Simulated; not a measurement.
Base system: Te (space group P3_121, No. 152; a = 4.521 Å, c = 5.954 Å; made of chains). Axes: x lies along a and z along c of the hexagonal cell.

(Cell as relaxed with PBE.)

Levels (PAW): PBE (420 eV, no SOC); r2SCAN (500 eV, no spin-orbit coupling).

Each level relaxes its own structure.

```tsv
base	PBE	r2SCAN
volume per atom	35.13 Å³	36.44 Å³
lattice parameter a	4.521 Å	4.624 Å
band gap	0.23 eV	0.55 eV
```

The change: uniaxial stress, 2 GPa tension along z, with the cell and atoms free to relax against it.

| quantity | PBE | r2SCAN |
|---|---|---|
| shortest interatomic distance | 2.909 Å | 2.851 Å |
| energy relative to the base (free energy F) | +9.1 meV/atom | +9.6 meV/atom |

PBE's shortest interatomic distance lies 0.0586 Å above r2SCAN's (2.1 %); PBE's energy relative to the base lies 0.5 meV/atom below r2SCAN's. Neither level is exact; r2SCAN is the comparison here, not a measurement.

With Te present, leaving out spin-orbit coupling can change the band edges. Load acts through the strain it causes; cell and atoms are relaxed under it. Beyond what the load breaks, stability against distortions was not tested. No dispersion term is included, though the crystal is made of layers, chains or molecules, so its spacings can come out too wide. A zero or small gap of Te and Te under uniaxial stress, 2 GPa tension along z can be the functional's error rather than a property of the material.
